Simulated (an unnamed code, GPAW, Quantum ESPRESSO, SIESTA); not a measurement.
# One structure in several programs: a sheet of SnSe₂ (3 atoms in the cell)

Self-consistent single point.

```
CELL_PARAMETERS angstrom
      3.81246     0.00000     0.00000
     -1.90623     3.30169     0.00000
      0.00000     0.00000    17.09974
ATOMIC_POSITIONS crystal
  Sn 0.99910 0.98688 0.50141
  Se 0.33572 0.67534 0.58580
  Se 0.66518 0.33778 0.41279
```

Shared settings, as the unnamed code writes them: kpoints.mp_grid.grid = 4 4 1; scf.occupations.method = gaussian; scf.occupations.width = 0.0073 Ry. Potentials and cutoffs stand in the table.

| code | model | largest force (eV/Å) | gap on the mesh (eV) | cutoff |
|---|---|---|---|---|
| SIESTA | GGA PBE, numerical atomic orbitals DZP, PseudoDojo PBE standard norm-conserving potentials (rewritten from UPF to PSML) | 2.377 | 1.174 | grid 350 Ry |
| GPAW | PBE, GPAW PAW datasets PBE (gpaw-data 1.0.1) | 1.698 | 1.109 | 550 eV |
| Quantum ESPRESSO | PBE, GBRV 1.5 ultrasoft (PBE) pseudopotentials | 1.733 | 1.090 | 40 Ry |
| unnamed code | PBE, default PAW files | 1.722 | 1.101 | default |

Size of the force on each atom (eV/Å): Sizes of forces hide their directions.

```json
[
 {"code": "SIESTA", "Sn1": "0.944", "Se2": "2.377", "Se3": "1.688"},
 {"code": "GPAW", "Sn1": "0.867", "Se2": "1.698", "Se3": "1.027"},
 {"code": "Quantum ESPRESSO", "Sn1": "0.869", "Se2": "1.733", "Se3": "1.063"},
 {"code": "unnamed code", "Sn1": "0.865", "Se2": "1.722", "Se3": "1.054"}
]
```

Gaps are read on the mesh.

The spread over the programs that give each value: largest force within 0.679 eV/Å; gap on the mesh within 0.084 eV.

SIESTA uses small atom-centred bases, whose incompleteness enters pressures, forces and empty levels differently from a plane-wave cutoff. In the force vectors, SIESTA (by 0.658) lies more than 0.08 eV/Å from the median of the plane-wave programs.

On the base mesh (5 5 1) the same programs gave: unnamed-code gap on the mesh 1.253 eV; Quantum ESPRESSO gap on the mesh 1.242 eV; SIESTA gap on the mesh 1.336 eV.

The values differ from the base mesh's, so the mesh still matters here: the table compares the programs at equal settings.

The starting cell was generated: these elements placed on a structure prototype, without a prior relaxation; it need not be a known phase or ordering of this composition. Its atoms were displaced at random.

Left out of this page: CP2K (on another mesh).

Keys are those of the unnamed code.
